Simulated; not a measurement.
## One system, several functionals: InAs (zinc blende), {100} plane, cut in the gap of 1.55 Å between As and In layers, slip along 1/2<110> (one of the two unlike <110> directions of this polar plane)

Plane waves (420 eV; r2SCAN 500 eV), PAW. Every level runs on PBE's geometry and lattice, references too; where a level's own lattice differs, its energies carry a bias. One fault in a tilted cell, atoms relaxed along the normal alone, height held. The relaxation kept the symmetry of its start, so a lower minimum of less symmetry isn't excluded. Γ-centred 6×6×2 mesh, Fermi-Dirac smearing of 0.05 eV. No spin-orbit coupling.

```tsv
level	highest fault energy of the shifts 1/6, 1/3, 1/2 and 2/3 (J/m²)	pressure of the bulk reference at PBE's lattice (GPa)	cost of a single point against PBEsol's (rough)
LDA	(withheld)	-3.9	0.9
PBEsol	(withheld)	-2.4	1
PBE	1.34	0.0	like PBEsol
r2SCAN	1.64	(withheld)	2
```

What belongs in the gaps?


- LDA, highest fault energy of the shifts 1/6, 1/3, 1/2 and 2/3 (J/m²): 1.45
- PBEsol, highest fault energy of the shifts 1/6, 1/3, 1/2 and 2/3 (J/m²): 1.38
- r2SCAN, pressure of the bulk reference at PBE's lattice (GPa): -1.9
